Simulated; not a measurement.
Start of a relaxation of tetragonal ZrO2 (0 0 1) on alpha cristobalite (0 0 1), 1 Mg on Zr sites and one O taken out at each interface, 2 anions of the cut taken off so that formal charges cancel (film strained to the substrate, faces as cut), prepared with a machine-learned potential:

```xyz
52
Lattice="5.0831 0.0000 0.0457 0.0000 5.0831 0.1626 -0.5781 0.9479 28.4215" Properties=species:S:1:pos:R:3 pbc="T T T"
Si     1.2067     1.6080     4.1261
Si     4.1424     4.6512     0.4883
Si     3.7263     1.9271     2.2785
Si     1.4601     4.0639     6.0699
O      1.1722     2.6178     5.3911
O      2.3907     2.1705     3.1601
O      4.1807     3.3031     1.4991
O      4.9230     1.5404     3.3002
O      1.3924     5.1958     4.9032
O      3.3218     0.6398     1.3182
Si     1.1266     1.2265    11.6037
Si     3.9838     4.2328     7.9811
Si     3.7010     1.6256     9.7880
Si     0.9510     3.6409    13.4937
O      1.6572     2.3605    12.7045
O      2.3550     1.0954    10.5489
O      3.5664     3.0617     9.0395
O      4.8909     1.7890    10.8891
O      0.3816     4.1364     7.2860
O      0.6543     4.8467    12.3940
O      2.9253     4.2166     6.7537
O      4.0247     0.5378     8.6418
Mg     3.3536     3.5132    15.5496
Zr     0.7275     1.0191    15.6240
Zr     3.0672     1.1750    18.1464
Zr     0.4011     3.6684    18.1306
O      4.8540     2.8291    14.3707
O      1.7801     4.9545    17.3528
O      4.5993     2.1874    17.0735
O      1.8433     4.4922    14.6020
O      4.4028     4.8239    16.5552
O      2.1218     2.2291    16.3805
Zr     3.1585     3.6684    21.1392
Zr     0.5208     1.2122    20.6762
Zr     3.2635     1.0534    23.7016
Zr     0.5656     3.4086    23.6341
O      2.0714     5.0659    20.1447
O      4.2414     2.5153    19.7614
O      2.3192     4.4537    23.1407
O      4.4194     2.2231    22.4714
O      4.5497     5.1044    19.2930
O      1.7077     2.4177    19.1358
O      4.7748     4.7169    21.9938
O      1.9001     2.1839    21.8991
Mg     3.4372     2.9159    27.1391
Zr     0.4039     0.9915    26.3149
O      4.2973     2.3519    25.3576
O      4.6737     1.6593    28.2146
O      4.7835     4.9362    24.7388
O      1.6081     1.8392    24.5165
O      3.6922     4.7615    27.4624
O      2.0011     1.6847    27.0962
```

Calculation: PBE (plane waves to 420 eV, PAW). Scalar-relativistic, without spin–orbit coupling; the runs are not spin-polarised. Its k-point mesh 5×5×1, Fermi–Dirac width 0.05 eV.

Held fixed: cell quantities a, b, gamma; free forces relaxed under 0.04 eV/Å.

Problem. What does it relax into, and how much energy is released?

Solution. The energy falls by 2.724 eV, and the end has space group P1.

```xyz
52
Lattice="5.0832 0.0006 0.0194 0.0005 5.0850 0.0839 -0.7139 0.5475 27.1938" Properties=species:S:1:pos:R:3 pbc="T T T"
Si     0.9026     1.5482     3.6814
Si     4.2286     4.0872     0.1507
Si     3.5153     1.3733     1.8722
Si     0.9937     4.0343     5.5775
O      1.3661     2.7194     4.7120
O      2.0534     1.3604     2.5721
O      3.5045     2.4401     0.5882
O      4.6002     1.9402     2.9520
O      0.6221     5.2715     4.6096
O      3.7807    -0.2133     1.4846
Si     0.9465     1.4122    11.0065
Si     3.5210     4.0699     7.4335
Si     3.5049     1.5024     9.2193
Si     0.8346     3.9077    12.8307
O      1.5106     2.6457    11.9768
O      2.2366     0.9873    10.1184
O      3.0642     2.8064     8.3629
O      4.7769     1.9582    10.1475
O     -0.2716     3.6526     6.5320
O      0.3421     5.1528    11.8562
O      2.2630     4.4773     6.4993
O      3.9454     0.2599     8.2764
Mg     3.3752     3.8357    14.9018
Zr     0.8045     1.3168    14.9637
Zr     3.3555     1.3457    17.2203
Zr     0.8678     3.6555    17.6010
O      4.8357     3.0486    13.7370
O      1.7482     5.2318    16.5945
O      4.6928     2.6633    16.3710
O      1.8064     4.7566    13.8702
O      4.2306     5.4875    15.4783
O      2.1273     2.6149    15.8718
Zr     2.9936     3.2111    20.3542
Zr     0.4098     0.9199    19.8789
Zr     3.4197     0.5139    22.7244
Zr     0.7462     2.6876    22.9018
O      1.7384     4.5112    19.4285
O      4.4139     2.4556    18.9862
O      2.2366     3.9912    22.3440
O      4.4325     1.9939    21.5962
O      4.5442     5.0657    18.2352
O      1.9067     2.1075    18.5737
O      4.3066     4.6747    20.9727
O      1.8775     1.6446    21.2483
Mg     3.4287     2.1597    25.9472
Zr     0.5366     0.2041    25.3268
O      4.4703     1.6671    24.2573
O      4.6389     0.9225    26.8954
O      4.8751     4.3411    23.6692
O      1.9379     1.4472    23.9663
O      4.5917     3.7288    26.3423
O      2.3741     0.0274    26.1163
```
